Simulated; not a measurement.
This concerns the energy of one form of Sb over another. The value is E(A) − E(B), in meV per atom.

A: Sb (diamond, Fd-3m), 2 atoms in the cell; this is a structure built by hand that this text hasn't matched to a measured one, k-point mesh 10×10×10 on the run's own vectors.
```
Sb
1.0
    0.00000     3.44367     3.44367
    3.44367     0.00000     3.44367
    3.44367     3.44367     0.00000
Sb
2
Direct
  0.00000   0.00000   0.00000
  0.25000   0.25000   0.25000
```

B: Sb (R-3m), 2 atoms in the cell, k-point mesh 10×10×10 on the run's own vectors.
```
CELL_PARAMETERS angstrom
     -2.16171     3.74418     0.00000
     -4.32341     0.00000     0.00000
     -2.16171     1.24806     3.68283
ATOMIC_POSITIONS crystal
  Sb 0.76393 0.76393 0.70821
  Sb 0.23607 0.23607 0.29179
```

Plane-wave PAW calculations with the program, its default PAW set, cutoff 420 eV, 500 eV for r2SCAN. The structures are at rest with PBE+D3(BJ); other levels are single points on them. Neutral cells; Fermi-Dirac smearing of at most 0.05 eV in the solids, energies taken to zero width. The lattices are those relaxed with PBE+D3(BJ), so at other levels the solids can be strained, which adds to the spread. A dispersion term (D3(BJ), or D4 for r2SCAN) was computed beside these levels and is taken off wherever the name lacks it. No zero-point or thermal terms. The runs are scalar-relativistic, without spin-orbit coupling. No phonons were computed, so the higher form may be unstable once its symmetry is let go.

Problem. What value does r2SCAN give?

Solution. 375 meV/atom for A less B, so Sb (R-3m) (B) lies lower.

Problem. List the value at the remaining levels and say how far they part.

Solution. 
```tsv
Level	value (meV/atom)	less r2SCAN
PBE	304	-71
PBE+D3(BJ)	453	78
```

The levels span 149 meV/atom, from PBE (304) to PBE+D3(BJ) (453).
